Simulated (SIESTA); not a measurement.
Worked example: relaxation of the atoms of rocksalt NaF (Fm-3m, lowered to I4mm by displacing one atom at the start; 2 atoms in the cell, cell held fixed) in SIESTA.

Method: GGA PBE, numerical atomic orbitals DZP, PseudoDojo PBE standard norm-conserving potentials (rewritten from UPF to PSML) run with SIESTA.

The change in words: one atom moved by 0.15 angstrom; MD.TypeOfRun: default → FIRE; MD.Steps: default → 40; MD.MaxForceTol: default → 0.005 eV/Ang. Reference geometry:
```
NaF
1.0
    0.00000     2.32194     2.32194
    2.32194     0.00000     2.32194
    2.32194     2.32194     0.00000
Na F
1 1
Direct
  0.00000   0.00000   0.00000
  0.50000   0.50000   0.50000
```

Reference input (self-consistent single point, DFT, GGA PBE, numerical atomic orbitals DZP, PseudoDojo PBE standard norm-conserving potentials (rewritten from UPF to PSML)): XC.functional = GGA; XC.authors = PBE; potentials = PseudoDojo PBE standard; PAO.BasisSize = DZP; PAO.EnergyShift = 0.005 Ry; MeshCutoff = 350 Ry; kgrid.MonkhorstPack = 7 7 7; OccupationFunction = FD; ElectronicTemperature = 10 meV; MaxSCFIterations = 150; SCF.Mixer.Method = Pulay; SCF.Mixer.Weight = 0.1. This run's input differs from it in these lines:

```diff
@@ -18,3 +18,3 @@
 %block AtomicCoordinatesAndAtomicSpecies
-     0.000000000    0.000000000    0.000000000  1
+     0.032301000    0.032301000   -0.032301000  1
      0.500000000    0.500000000    0.500000000  2
@@ -41,2 +41,5 @@
 Diag.ParallelOverK           true
+MD.TypeOfRun                 FIRE
+MD.Steps                     40
+MD.MaxForceTol               0.005 eV/Ang
 WriteForces                  true
```

Log, with long lists cut:

```
        iscf     Eharris(eV)        E_KS(eV)     FreeEng(eV)     dDmax    Ef(eV) dHmax(eV)
   scf:    1    -1915.139433    -1916.581135    -1916.581135  0.503384-10.397252  6.614193
   scf:    2    -1917.193988    -1916.900721    -1916.900721  0.071076-10.581250  5.001629
   scf:    3    -1917.447736    -1917.331635    -1917.331635  0.231704 -6.655779  0.820608
   scf:    4    -1917.004373    -1917.221773    -1917.221773  0.165707 -7.036316  2.611057
   scf:    5    -1917.388012    -1917.315430    -1917.315430  0.060249 -7.068199  1.223797
   scf:    6    -1917.331802    -1917.338352    -1917.338352  0.073988 -7.093322  0.421394
   scf:    7    -1917.343163    -1917.341368    -1917.341368  0.014817 -7.072311  0.088947
   scf:    8    -1917.341569    -1917.341513    -1917.341513  0.004028 -7.059244  0.004641
   scf:    9    -1917.341513    -1917.341513    -1917.341513  0.000349 -7.055424  0.002395
   scf:   10    -1917.341513    -1917.341513    -1917.341513  0.000126 -7.056579  0.000157
mix: Pulay -- inversion failed, > SVD [rank/size] 4 / 7
   scf:   11    -1917.341513    -1917.341513    -1917.341513  0.000008 -7.056536  0.000011
SCF Convergence by DM+H criterion
max |DM_out - DM_in|         :     0.0000078221
max |H_out - H_in|      (eV) :     0.0000114389
SCF cycle converged after 11 iterations

Using DM_out to compute the final energy and forces

siesta: E_KS(eV) =            -1917.3415

siesta: E_KS - E_eggbox =     -1917.3415

siesta: Atomic forces (eV/Ang):
     1   -0.000007   -0.000007   -0.453001
     2   -0.000010   -0.000010    0.424997
   Tot   -0.000017   -0.000017   -0.028003
   Max    0.453001
   Res    0.253585    sqrt( Sum f_i^2 / 3N )
   Max    0.453001    constrained

Stress tensor Voigt[x,y,z,yz,xz,xy] (kbar):       -3.32       -3.32      -31.21       -0.36       -0.36       -0.36
(Free)E + p*V (eV/cell)    -1917.1443
Target enthalpy (eV/cell)    -1917.3415
FIRE: No of elements:      6

   [... lines left out ...]
outcell: Cell volume (Ang**3)        :     25.0372
        iscf     Eharris(eV)        E_KS(eV)     FreeEng(eV)     dDmax    Ef(eV) dHmax(eV)
siesta: FreeEng =     -1917.369351
   [... lines left out ...]
siesta:    -0.003338   -0.000228   -0.000228
siesta:    -0.000228   -0.003338   -0.000228
siesta:    -0.000228   -0.000228   -0.003341

siesta: Cell volume =         25.037201 Ang**3

siesta: Pressure (static):
siesta:                Solid            Molecule  Units
siesta:           0.00003637          0.00003517  Ry/Bohr**3
siesta:           0.00333903          0.00322933  eV/Ang**3
siesta:           5.34971560          5.17396265  kBar
```

The run converged. 

Summary of the result:
* **Free energy E − TS**: -1917.3694 eV
* **Top of the valence band (on the code's own zero)**: -10.11 eV
* **Gap on the k-point mesh**: 6.16 eV
* **Pressure**: 0.53 GPa
* **Largest force (vector length)**: 0.004 eV/Å
* **Relaxation steps**: 25

The starting cell has typed, rounded lattice constants, without a prior relaxation at this level. Its lattice was rescaled by up to half a per cent. For this run, on top of that: one atom moved by 0.15 angstrom. Values carry the incompleteness of an atom-centred basis.

Cost on one core of a shared machine: roughly 4 min.
